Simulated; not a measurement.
Relaxed 16-atom cells of (B,Al)N in the wurtzite type, of low symmetry and near-random order, with the end members in the same type and cell. The wurtzite type need not be the stable form of BN, so that mixing against the stable forms can cost more. Here −b is the interaction parameter Ω of a regular solution. Left out are ordered and sheared cells and those that changed their type; one cell stands for each fraction.

All values below come from PBE (plane waves to 420 eV, PAW). No spin–orbit coupling; PBE gaps are too small against experiment.

```
cell    fraction of Al  mixing enthalpy (meV a mixed site)
------  --------------  ----------------------------------
BN                   0                                   0
AlB7N8          0.1250                                 261
AlBN2           0.5000                            withheld
Al7BN8          0.8750                                 185
AlN                  1                                   0
```

Q: Fit y = y0 + (y1 − y0) x − b x (1 − x), with y0 and y1 the end rows to the rows shown by least squares, with x the second column and y the third, and predict the withheld row.

A: The fit gives b = -2039, with a root-mean-square miss of 26.9 on the rows shown. At x = 0.5000 it predicts 510; the run gives 511, a miss of -1.
